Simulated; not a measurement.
SrTiO3/NaTaO3 cubic perovskite (001) superlattice Na4Sr4Ta3Ti5O24 on SrTiO3, with like interfaces (NaTaO3 held in this type, which need not be the stable form; untilted and non-polar, as the cell's symmetry holds it, where a distortion can lie lower)

A (001) superlattice of 4 unit cells of SrTiO3 and 4 of NaTaO3 (both in the cubic perovskite type), in-plane lattice that of SrTiO3; the last plane of NaTaO3 is replaced by that of SrTiO3, so both interfaces are alike; the cell holds Sr4O24Ti5Na4Ta3 (NaTaO3 held in this type, which need not be the stable form; untilted and non-polar, as the cell's symmetry holds it, where a distortion can lie lower).

The numbers are results of PBE (plane waves to 420 eV, PAW), not measurements. Scalar-relativistic, without spin–orbit coupling; the runs are not spin-polarised. Its k-point mesh 9×9×1, Fermi–Dirac width 0.05 eV.

| Quantity | Value |
|---|---|
| period | 31.69 Å |
| in-plane lattice vector | 3.936 Å |
| strain of bulk NaTaO3 held on this lattice, in plane and along the normal | -1.02 %, then +0.34 % |
| PBE gap of the superlattice by band count | none: metallic, since with a TiO₂ plane in place of a TaO₂ plane the cell is one electron short of filling its oxygen valence bands (hole doping by composition, not a closed gap between the two insulators) |
| band offsets | not given, since the middle of a layer isn't like its bulk (the averaged potential bends, or planes rumple or pair) |

```xyz
40
Lattice="3.9365 0.0000 0.0000 0.0000 3.9365 0.0000 0.0000 0.0000 31.6860" Properties=species:S:1:pos:R:3 pbc="T T T"
Sr     0.0000     0.0000     1.8718
O      1.9682     1.9682     1.9830
Ti     1.9682     1.9682     3.8743
O      1.9682     0.0000     3.9481
O      0.0000     1.9682     3.9481
Sr     0.0000     0.0000     5.8705
O      1.9682     1.9682     5.9070
Ti     1.9682     1.9682     7.8621
O      1.9682     0.0000     7.8621
O      0.0000     1.9682     7.8621
Sr     0.0000     0.0000     9.8538
O      1.9682     1.9682     9.8173
Ti     1.9682     1.9682    11.8499
O      1.9682     0.0000    11.7762
O      0.0000     1.9682    11.7762
Sr     0.0000     0.0000    13.8524
O      1.9682     1.9682    13.7413
Ti     1.9682     1.9682    15.8367
O      1.9682     0.0000    15.6851
O      0.0000     1.9682    15.6851
Na     0.0000     0.0000    17.6178
O      1.9682     1.9682    17.7199
Ta     1.9682     1.9682    19.7117
O      1.9682     0.0000    19.7215
O      0.0000     1.9682    19.7215
Na     0.0000     0.0000    21.6966
O      1.9682     1.9682    21.7108
Ta     1.9682     1.9682    23.7052
O      1.9682     0.0000    23.7052
O      0.0000     1.9682    23.7052
Na     0.0000     0.0000    25.7137
O      1.9682     1.9682    25.6995
Ta     1.9682     1.9682    27.6986
O      1.9682     0.0000    27.6888
O      0.0000     1.9682    27.6888
Na     0.0000     0.0000    29.7925
O      1.9682     1.9682    29.6904
Ti     1.9682     1.9682    -0.1125
O      1.9682     0.0000     0.0392
O      0.0000     1.9682     0.0392
```
